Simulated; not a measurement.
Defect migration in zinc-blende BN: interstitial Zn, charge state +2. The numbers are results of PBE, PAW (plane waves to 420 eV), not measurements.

Cell of 64 host sites held at the relaxed PBE lattice; a 2×2×2 k-point mesh shifted by half a step; Fermi-Dirac width 0.01 eV, spin-restricted; finite-size errors left in. Energies are static. The charge state is imposed; whether it is stable for some Fermi level was not computed. Sites that were not tried may lie lower. The start lies 0.55 eV above the lowest site run (PBE).

Barriers: single points on a 3×3×3 k-point mesh shifted by half a step at the bands' geometries.

The step: a concerted move, in which Zn travels most. Atoms about the jump, Cartesian Å from the middle of the jump, before and after:

| atom | x0 | y0 | z0 | x1 | y1 | z1 |
|---|---|---|---|---|---|---|
| Zn1 | 0.61 | 0.00 | -0.61 | -0.61 | 0.00 | 0.61 |
| N2 | 1.09 | 0.22 | 1.11 | 1.11 | 0.22 | 1.09 |
| N3 | -1.11 | 0.48 | -0.83 | -0.83 | 0.48 | -1.11 |
| N4 | -0.88 | -1.48 | 0.88 | -1.09 | -1.72 | 0.83 |
| N5 | 0.83 | -1.72 | -1.09 | 0.88 | -1.48 | -0.88 |
| B6 | -0.31 | 1.56 | -0.12 | -0.12 | 1.56 | -0.31 |
| B7 | 0.04 | -0.63 | 1.86 | 0.31 | -0.49 | 2.17 |
| B8 | 2.17 | -0.49 | 0.31 | 1.86 | -0.63 | 0.04 |
| B9 | -1.86 | -0.56 | 0.03 | -2.17 | -0.92 | 0.12 |
| B10 | 0.12 | -0.92 | -2.17 | 0.03 | -0.56 | -1.86 |
| B11 | -0.03 | -2.47 | -0.04 | -0.04 | -2.47 | -0.03 |
| N12 | -0.95 | 2.19 | 0.97 | -0.92 | 2.17 | 0.87 |
| N13 | 0.87 | 2.17 | -0.92 | 0.97 | 2.19 | -0.95 |
| N14 | -0.90 | 0.30 | 2.71 | -0.87 | 0.31 | 2.78 |
| N15 | 2.78 | 0.31 | -0.87 | 2.71 | 0.30 | -0.90 |
| N16 | -2.73 | 0.32 | 0.95 | -2.78 | 0.26 | 0.92 |
| N17 | 0.92 | 0.26 | -2.78 | 0.95 | 0.32 | -2.73 |
| B18 | -1.83 | 1.22 | 1.84 | -1.84 | 1.24 | 1.84 |
| B19 | 1.84 | 1.24 | -1.84 | 1.84 | 1.22 | -1.83 |
| B20 | 1.86 | 1.25 | 1.88 | 1.88 | 1.25 | 1.86 |
| N21 | 0.93 | -1.55 | 2.73 | 0.95 | -1.57 | 2.80 |
| N22 | 2.80 | -1.57 | 0.95 | 2.73 | -1.55 | 0.93 |
| N23 | -2.71 | -1.50 | -0.91 | -2.80 | -1.56 | -0.97 |
| N24 | -0.97 | -1.56 | -2.80 | -0.91 | -1.50 | -2.71 |
| B25 | -1.88 | 1.26 | -1.86 | -1.86 | 1.26 | -1.88 |

Q: Give the saddle-point geometry and the barrier.

A: 
```json
[
 {"atom": "Zn1", "x": "0.02", "y": "-0.39", "z": "0.02"},
 {"atom": "N2", "x": "1.14", "y": "0.26", "z": "1.13"},
 {"atom": "N3", "x": "-1.05", "y": "0.43", "z": "-1.06"},
 {"atom": "N4", "x": "-0.97", "y": "-1.60", "z": "0.94"},
 {"atom": "N5", "x": "0.94", "y": "-1.60", "z": "-0.97"},
 {"atom": "B6", "x": "-0.17", "y": "1.52", "z": "-0.18"},
 {"atom": "B7", "x": "0.09", "y": "-0.60", "z": "2.02"},
 {"atom": "B8", "x": "2.03", "y": "-0.60", "z": "0.08"},
 {"atom": "B9", "x": "-2.00", "y": "-0.62", "z": "0.00"},
 {"atom": "B10", "x": "0.00", "y": "-0.62", "z": "-2.01"},
 {"atom": "B11", "x": "-0.01", "y": "-2.55", "z": "-0.02"},
 {"atom": "N12", "x": "-0.93", "y": "2.15", "z": "0.90"},
 {"atom": "N13", "x": "0.90", "y": "2.15", "z": "-0.94"},
 {"atom": "N14", "x": "-0.90", "y": "0.31", "z": "2.73"},
 {"atom": "N15", "x": "2.74", "y": "0.31", "z": "-0.90"},
 {"atom": "N16", "x": "-2.74", "y": "0.31", "z": "0.91"},
 {"atom": "N17", "x": "0.92", "y": "0.31", "z": "-2.75"},
 {"atom": "B18", "x": "-1.82", "y": "1.21", "z": "1.81"},
 {"atom": "B19", "x": "1.81", "y": "1.21", "z": "-1.82"},
 {"atom": "B20", "x": "1.89", "y": "1.26", "z": "1.88"},
 {"atom": "N21", "x": "0.93", "y": "-1.55", "z": "2.77"},
 {"atom": "N22", "x": "2.78", "y": "-1.55", "z": "0.93"},
 {"atom": "N23", "x": "-2.75", "y": "-1.52", "z": "-0.93"},
 {"atom": "N24", "x": "-0.92", "y": "-1.52", "z": "-2.75"},
 {"atom": "B25", "x": "-1.90", "y": "1.29", "z": "-1.91"}
]
```
It lies 0.33 eV above the start and 0.33 eV above the end. The check of the saddle point's order was inconclusive, and it lies on a symmetry element of the cell, where a band can be held.
